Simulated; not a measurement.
The reference is ZrN in the rock salt structure (space group Fm-3m, No. 225; a = 4.5864 Å; relaxed with 0.1 eV smearing). Axes: x, y, z lie along the cube axes.

Level of theory: r2SCAN (PAW, no spin-orbit coupling).

For the base:

The shortest interatomic distance comes out as 2.293 Å.

One thing is altered: a pure shear with ε_yz = ε_zy = 0.0147; the atoms relax in the strained cell.

Question: Estimate the effect on the stress, energy relative to the base and shortest interatomic distance.

Answer: The stress (xx, yy, zz, yz, xz, xy; compression positive) comes out as (0.0, 0.1, 0.1, -3.8, 0.0, 0.0) GPa; the energy grows by 4.2 meV/atom; the shortest interatomic distance remains 2.293 Å.

No phonon test of stability was made. All final runs are without spin polarisation. An odd electron count without spin: ZrN.
